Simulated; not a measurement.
LaRh3B2, element substitutions

The reference is LaRh3B2 (space group P6/mmm, No. 191; a = 5.4424 Å, c = 3.1240 Å).

Each row replaces one element on all its sites; cell and atoms are relaxed.

The values are results of plane-wave PAW DFT at the PBEsol level (unnamed code 420 eV), without spin-orbit coupling, not measurements.

```tsv
variant	c/a ratio	lattice parameter a
base	0.574	544.2 pm
B → Li	0.767	524.7 pm
Rh → Ir	[?]	[?]
B → Tl	0.737	574.4 pm
```

**Question.** What belongs in the blanks?

**Answer.** 
- Rh → Ir, c/a ratio: 0.563
- Rh → Ir, lattice parameter a: 551.8 pm

Stability against distortions was not tested. As relaxed here, Li2LaRh3 and LaTl2Rh3 are hypothetical phases, not in the database extracts checked. The final runs are not spin-polarised. Li2LaRh3 and LaTl2Rh3 changed shape or symmetry markedly on relaxing and may have left the parent's structure type. Li2LaRh3 and LaTl2Rh3 have a high density of states at the Fermi level and may be magnetic at this level.
